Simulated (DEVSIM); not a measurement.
Structure: abrupt CdTe n-p junction, at 350 K.

| layer (left to right) | material | thickness (μm) | Nd (cm⁻³) | Na (cm⁻³) | τn (s) | τp (s) |
|---|---|---|---|---|---|---|
| 1 | CdTe | 38.0 | 2e16 | - | 4.9e-9 | 4.9e-9 |
| 2 | CdTe | 0.670 | - | 5e16 | 4.9e-9 | 4.9e-9 |

Left contact: ohmic. Right contact: ohmic. Voltage is applied to the left contact. Recombination: SRH at mid-gap. Mobility is constant in doping. Where it depends on doping, it is μmin + (μ − μmin)/(1 + (N/Nref)^α).

The device is made up for the run: typed textbook-type constants, with dimensions and the other settings drawn at random. Values at 300 K; Nc and Nv go as T^1.5, mobilities as T to minus their exponent, the gap by Varshni's rule with the affinity fixed. The table also holds parameters that only a changed run uses.

| parameter | CdTe |
|---|---|
| gap (eV) | 1.5 |
| affinity (eV) | 4.28 |
| permittivity | 10.2 |
| Nc (cm⁻³) | 8e17 |
| Nv (cm⁻³) | 1.8e19 |
| μn (cm²/Vs) | 1000 |
| μp (cm²/Vs) | 80 |
| μn,min | 100 |
| μp,min | 10 |
| Nref,n | 1e17 |
| Nref,p | 1e17 |
| αn | 0.6 |
| αp | 0.6 |
| T exponent of μn | 1.7 |
| T exponent of μp | 1.5 |
| Cn (cm⁶/s) | 1e-30 |
| Cp (cm⁶/s) | 1e-30 |
| Varshni α (eV/K) | 0.00031 |
| Varshni β (K) | 108 |

DEVSIM, 1D drift-diffusion, Boltzmann statistics, complete ionisation; no tunnelling, impact ionisation, image-force lowering or self-heating.

Base results: dark forward voltage at 100 A/cm² (V) 1.261; largest field in the device at zero bias (V/cm) 75000; dark forward voltage at 1 A/cm² (V) 0.966; potential step across the device at zero bias (V) 1.183.

Problem. What follows from this one change: minority lifetime in layer 2 4.9e-09 → 1.5e-10 s?

Solution. dark forward voltage at 100 A/cm² 1.261 → 1.256 V; largest field in the device at zero bias little changed (75000 V/cm); dark forward voltage at 1 A/cm² 0.966 → 0.953 V; potential step across the device at zero bias little changed (1.183 V).

Problem. What follows from this one change: thickness of layer 1 38 → 7.6 μm?

Solution. dark forward voltage at 100 A/cm² 1.261 → 1.138 V; largest field in the device at zero bias little changed (75000 V/cm); dark forward voltage at 1 A/cm² little changed (0.964 V); potential step across the device at zero bias little changed (1.183 V).

Problem. What follows from this one change: doping Na of layer 2 5e+16 → 1.5e+18 cm^-3?

Solution. dark forward voltage at 100 A/cm² 1.261 → 1.327 V; largest field in the device at zero bias 75000 → 110000 V/cm; dark forward voltage at 1 A/cm² 0.966 → 1.020 V; potential step across the device at zero bias 1.183 → 1.285 V.

Problem. What follows from this one change: doping-dependent mobility in place of the constant one?

Solution. dark forward voltage at 100 A/cm² 1.261 → 1.322 V; largest field in the device at zero bias little changed (75000 V/cm); dark forward voltage at 1 A/cm² 0.966 → 0.977 V; potential step across the device at zero bias little changed (1.183 V).
